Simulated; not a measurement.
## A computed series for SnTe: response to strain

Take SnTe in the rock salt structure (space group Fm-3m, No. 225) as the base.

```yaml
crystal:
  lattice:
    - [0.00000, 3.20463, 3.20463]
    - [3.20463, 0.00000, 3.20463]
    - [3.20463, 3.20463, 0.00000]
  atoms:
    - { symbol: Sn, position: [0.00000, 0.00000, 0.00000] }
    - { symbol: Te, position: [0.50000, 0.50000, 0.50000] }
```

Cartesian axes are those of the cell as printed.

Strains are applied to the cell and any free atomic positions relax; under biaxial strain the out-of-plane vector relaxes too.

Level of theory: plane-wave PAW DFT at the PBE level (unnamed code 420 eV), spin-orbit coupling left out.

Notes on the quantities. energy relative to the base: free energy F.

| biaxial strain, plane normal [001], relaxed out of plane (%) | energy relative to the base (meV/atom) |
|---|---|
| 0 | 0.0 |
| 0.5 | ? |
| 1 | 2.3 |
| 1.5 | 5.1 |
| 2 | 9.0 |
| 2.5 | 13.7 |
| 3 | 19.4 |

Question: Fit ΔE = Aε² + Bε³ (ε in %) to the rows shown and predict the withheld row.

Answer: Least squares on the printed values gives A = 2.40 and B = -0.082 meV/atom (largest residual 0.1 meV/atom); this predicts 0.6 meV/atom, and the run gives 0.6 meV/atom, in agreement.

No phonon test of stability was made.
